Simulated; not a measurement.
The starting structures come from a database of crystals and need not be the phases stable at ambient conditions.

Consider the following.

```yaml
crystal:
  lattice:
    - [4.50617, 0.00000, 0.00000]
    - [0.00000, 4.50617, 0.00000]
    - [0.00000, 0.00000, 6.34882]
  atoms:
    - { symbol: Al, position: [0.00000, 0.00000, 0.00000] }
    - { symbol: In, position: [0.50000, 0.50000, 0.50000] }
    - { symbol: Sb, position: [0.00000, 0.50000, 0.23337] }
    - { symbol: Sb, position: [0.50000, 0.00000, 0.76663] }
```

Space group of this cell: P-4m2. The cell is taken as given.

Level of theory: r2SCAN (plane waves, PAW).

The current runs along the normal of the first two printed vectors; no spin-orbit coupling. Scaled by the factor s: the length along the current (ions clamped). Meshes 8×8×6 and 8×8 across the current in all rows.

```json
[
 {"s": "0.97", "mean pressure (GPa)": "1.5", "slowest mid-gap decay constant κ (1/Å)": "0.086"},
 {"s": "1.00", "mean pressure (GPa)": "-0.1", "slowest mid-gap decay constant κ (1/Å)": "0.071"},
 {"s": "1.03", "mean pressure (GPa)": "-1.5", "slowest mid-gap decay constant κ (1/Å)": "?"}
]
```

Problem. Take the slope of the slowest mid-gap decay constant κ against ln s from the two given rows, extrapolate to s = 1.03, and say what the run there gives.

Solution. Slope = (0.086 − 0.071) / ln 0.97 = -0.492 1/Å. The line gives 0.071 + (-0.492) × ln 1.03 = 0.056 1/Å. The run gives 0.058 1/Å, which agrees with the line within the rounding of the printed values.
